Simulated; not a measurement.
**TaN, response to strain**

Start from TaN in the rock salt structure (space group Fm-3m, No. 225; a = 4.4175 Å; relaxed with 0.1 eV smearing). Axes: x, y, z lie along the cube axes.

Strains are applied to the cell and any free atomic positions relax; under biaxial strain the out-of-plane vector relaxes too.

All numbers come from PBE, scalar-relativistic without spin-orbit coupling.

Notes on the quantities. energy relative to the base: free energy F; pressure: mean of the normal stresses, compression positive.

```csv
case,energy relative to the base,volume per atom,pressure,space group
base,0 meV/atom,10.78 Å³,0.0 GPa,Fm-3m (No. 225)
"biaxial strain +0.78 %, plane normal [001], relaxed out of plane",+3.1 meV/atom,10.91 Å³,-3.9 GPa,I4/mmm (No. 139)
"biaxial strain +1.99 %, plane normal [001], relaxed out of plane",+19 meV/atom,11.12 Å³,-9.2 GPa,I4/mmm (No. 139)
"biaxial strain −1.10 %, plane normal [110], relaxed out of plane",+3.9 meV/atom,10.67 Å³,3.6 GPa,Immm (No. 71)
isotropic strain −2.44 %,+65 meV/atom,10.01 Å³,28.7 GPa,Fm-3m (No. 225)
isotropic strain +3.04 %,+83 meV/atom,11.79 Å³,-24.2 GPa,Fm-3m (No. 225)
tensor shear ε_yz = +0.16 %,0.0 meV/atom,10.78 Å³,0.0 GPa,Immm (No. 71)
tensor shear ε_xy = −0.18 %,0.0 meV/atom,10.78 Å³,0.0 GPa,Immm (No. 71)
tensor shear ε_xz = −1.08 %,[?],10.77 Å³,0.1 GPa,Immm (No. 71)
tensor shear ε_yz = +1.87 %,+2.8 meV/atom,10.77 Å³,0.2 GPa,Immm (No. 71)
```

Question: Some entries are withheld; estimate them.

Answer: 
- tensor shear ε_xz = −1.08 %, energy relative to the base: +0.9 meV/atom

No phonon test of stability was made. The final runs are not spin-polarised. This is not the structure that TaN has at room temperature and ambient pressure.
